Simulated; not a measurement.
Start from Cd in the hcp (Mg type) structure (space group P6_3/mmc, No. 194; a = 2.962 Å, c = 5.798 Å).

The values are results of r2SCAN (PAW; 500 eV plane waves; no spin-orbit coupling), not measurements.

Before the change:

* **Shortest interatomic distance**: 2.962 Å

Modification: Ag takes the place of Cd on all its sites, then cell and atoms are relaxed.

Task: How does this affect the shortest interatomic distance?

Result: The shortest interatomic distance decreases by 0.059 Å, from 2.962 Å to 2.903 Å.

No phonon test of stability was made. This is not the structure that Ag has at room temperature and ambient pressure.
